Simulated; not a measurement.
Nb under load (space group Im-3m), the program with PBEsol, DFPT electron-phonon coupling, linearised Boltzmann equation. Condition of this run: hydrostatic pressure -4 GPa (the target of the relaxation). Phonon-limited resistivity 18.3 μΩ·cm at 300 K, 24.8 μΩ·cm at 400 K, current-weighted mean free path 2.5 nm, Drude plasma energy 9.17 eV.

What temperature coefficient of resistance follows, and how does it compare with 1/T?

(ρ₄₀₀ − ρ₃₀₀)/(100 K × ρ₃₀₀) = 3.55×10⁻³ K⁻¹, against 1/T = 3.33×10⁻³ K⁻¹ for a resistivity proportional to T. It lies higher because phonons are still being populated at 300 K; impurities would add a constant and lower it.

What Drude relaxation time do resistivity and plasma energy imply?

ω_p = 1.39e16 s⁻¹, so τ = 1/(ε₀ ω_p² ρ) = 3.18 fs, a damping ħ/τ of 207 meV.

What is the classical skin depth at 10 GHz (nonmagnetic, μ₀ = 1.257×10⁻⁶ H/m)?

δ = √(ρ/(π f μ₀)) = 2150 nm.

A metal at this level (no band gap). Only scattering by harmonic phonons is included (no impurities, grain boundaries, electron-electron scattering or thermal expansion). Spin-orbit coupling is left out. The squared frequency of the phonon mode least converged on the k mesh is uncertain by about 13 %. The run warned that the eigensolver left some states short of its tolerance. Halving the electron mesh (36x36x36) moves the resistivity by up to 2 % at 300 K, the mean free path by up to 5 %. Smearing 0.20 eV; phonons on a 6x6x6 q mesh, which this run doesn't test.
